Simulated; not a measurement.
K with two functionals, x(Rb) = 0.5, 4 atoms, P4/nmm

The reference is K in the bcc (W type) structure (space group Im-3m, No. 229; a = 5.279 Å).

(Cell as relaxed with PBE.)

Levels (PAW, earlier PAW set): PBE (420 eV, without spin-orbit coupling); r2SCAN (500 eV, no spin-orbit coupling).

Each level relaxes its own structure.

```json
[
 {"base": "volume per atom", "PBE": "73.58 Å³", "r2SCAN": "76.32 Å³"},
 {"base": "lattice parameter a", "PBE": "5.279 Å", "r2SCAN": "5.344 Å"},
 {"base": "band gap", "PBE": "zero", "r2SCAN": "zero"}
]
```

Perturbation: Rb replaces 50.0 % of the K, ordered in a cell of 4 atoms (starting symmetry P4/nmm) and fully relaxed.

```
quantity              PBE  r2SCAN
---------------  --------  ------
volume per atom  82.64 Å³       …
band gap             zero       …
```

Problem. Predict the r2SCAN column.

Solution. 
- volume per atom, r2SCAN: 85.83 Å³
- band gap, r2SCAN: zero

PBE's volume per atom lies 3.19 Å³ below r2SCAN's (3.7 %); the two agree on the band gap. Neither level is exact; r2SCAN is the comparison here, not a measurement.

These are small ordered cells, not random alloys; other orderings at the same x differ. No phonon test of stability was made. All final runs are without spin polarisation.
